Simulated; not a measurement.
Base system: HfS₂ in the CdI2 type structure (space group P-3m1, No. 164; a = 3.6057 Å, c = 5.7676 Å; layered, stacked along the Cartesian z axis).

The other end (x = 1) is TaS$_{2}$ in the CdI2 type structure (space group P-3m1, No. 164; layered, stacked along the Cartesian z axis): 18.51 Å³/atom, gap zero.

All numbers come from PBE-D3(BJ), spin-orbit coupling left out.

The change: a fraction x = 0.333 of the Hf sites is given to Ta, ordered in a cell of 9 atoms (starting symmetry P-31m) and fully relaxed.

Starting cell:

```
Hf2TaS6
1.0
    0.00000     0.00000    -5.67315
   -5.31995    -3.07147     0.00000
    0.00000     6.14295     0.00000
Hf Ta S
2 1 6
Direct
  0.00000   0.00000   0.00000
  0.00000   0.33333   0.66667
  0.00000   0.66667   0.33333
  0.74748   0.00000   0.33333
  0.74748   0.33333   0.00000
  0.74748   0.66667   0.66667
  0.25252   0.66667   0.00000
  0.25252   0.00000   0.66667
  0.25252   0.33333   0.33333
```

### Question
Predict the new mixing energy and deviation of the volume from the linear.

### Answer
The mixing energy is +0.03 eV/atom (to 0.01 eV only: unlike meshes or grids); the deviation of the volume from the linear (Vegard-type) interpolation is -1.2 %.

These are small ordered cells, not random alloys; other orderings at the same x differ. With Hf present, leaving out spin-orbit coupling can change the band edges. No phonon test of stability was made. All final runs are without spin polarisation. An odd electron count without spin: Hf2TaS6 and TaS2.
